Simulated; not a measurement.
Y on the 1x1 (0001) surface of hcp Ru, one in a 2x2 cell, energies for each (25.7 Å²). Energies are against an atom of hcp Y, without zero-point or thermal terms; each row is named by its start. No converged result for: 2 more starts.

Computed with PBE (plane waves to 420 eV, PAW).

Model: 17-atom slab, 6.3 Å thick at the start under the adsorbate (thin: gaps and levels are the slab's own), 6x6x1 mesh, Fermi-Dirac 0.1 eV, dipole correction, 8 atoms held, the rest relaxed; each run with such symmetry as its start has; no spin, no spin-orbit, no U, no dispersion correction.

A negative adsorption energy means that the adsorbate is more stable on the surface than in its reference. Starts that drift may end in the same place. Heights count from the host atoms within 0.3 Å of the top one.

```json
[
 {"starting site": "top Ru", "E_ads (eV)": "-0.83", "height (Å)": "2.23", "nearest host atom (Å)": "Ru 2.37", "bonded to": "1 Ru", "Δ work function (eV)": "-2.53", "lateral drift (Å)": "0.0"},
 {"starting site": "bridge Ru-Ru (span 2.7 Å)", "E_ads (eV)": "-1.29", "height (Å)": "2.12", "nearest host atom (Å)": "Ru 2.68", "bonded to": "3 Ru", "Δ work function (eV)": "-2.78", "lateral drift (Å)": "0.8"}
]
```
